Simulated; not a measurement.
**A computed series for CsPbBr3: pressure series**

Start from CsPbBr3 in the cubic perovskite structure (space group Pm-3m, No. 221; a = 6.0028 Å).

Cell and atoms are relaxed at each pressure.

The values are results of PBE, scalar-relativistic without spin-orbit coupling, earlier PAW set, not measurements.

Notes on the quantities. enthalpy: H = E + PV relative to the base's energy.

```json
[
 {"change": "base", "band gap": "1.79 eV", "lattice parameter a": "6.003 Å", "enthalpy": "–"},
 {"change": "pressure −2 GPa", "band gap": "2.17 eV", "lattice parameter a": "6.323 Å", "enthalpy": "-0.58 eV/atom"},
 {"change": "pressure −1 GPa", "band gap": "1.98 eV", "lattice parameter a": "6.129 Å", "enthalpy": "-0.28 eV/atom"},
 {"change": "pressure 3 GPa", "band gap": "1.30 eV", "lattice parameter a": "5.765 Å", "enthalpy": "+0.76 eV/atom"},
 {"change": "pressure 7 GPa", "band gap": "?", "lattice parameter a": "?", "enthalpy": "+1.66 eV/atom"},
 {"change": "pressure 15 GPa", "band gap": "zero", "lattice parameter a": "5.333 Å", "enthalpy": "+3.28 eV/atom"},
 {"change": "pressure 30 GPa", "band gap": "zero", "lattice parameter a": "5.075 Å", "enthalpy": "+5.90 eV/atom"},
 {"change": "pressure 50 GPa", "band gap": "zero", "lattice parameter a": "4.863 Å", "enthalpy": "+8.95 eV/atom"},
 {"change": "pressure 75 GPa", "band gap": "zero", "lattice parameter a": "4.688 Å", "enthalpy": "+12.33 eV/atom"}
]
```

Q: Fill in the withheld entries from the trend.

A: 
- pressure 7 GPa, band gap: 0.74 eV
- pressure 7 GPa, lattice parameter a: 5.572 Å

The mesh was chosen for an insulator and is coarse for the gapless case. With Pb present, leaving out spin-orbit coupling can change the band edges. Load acts through the strain it causes; cell and atoms are relaxed under it. Stability against distortions was not tested. No other phases were tried under pressure. The final runs are not spin-polarised. Many cubic perovskites are stable only at high temperature; tilts and polar distortions were not tested. This is not the structure that CsPbBr3 has at room temperature and ambient pressure. The zero or small gap of CsPbBr3 under pressure 15 GPa, CsPbBr3 under pressure 30 GPa and CsPbBr3 under pressure 50 GPa can change with the level of theory.
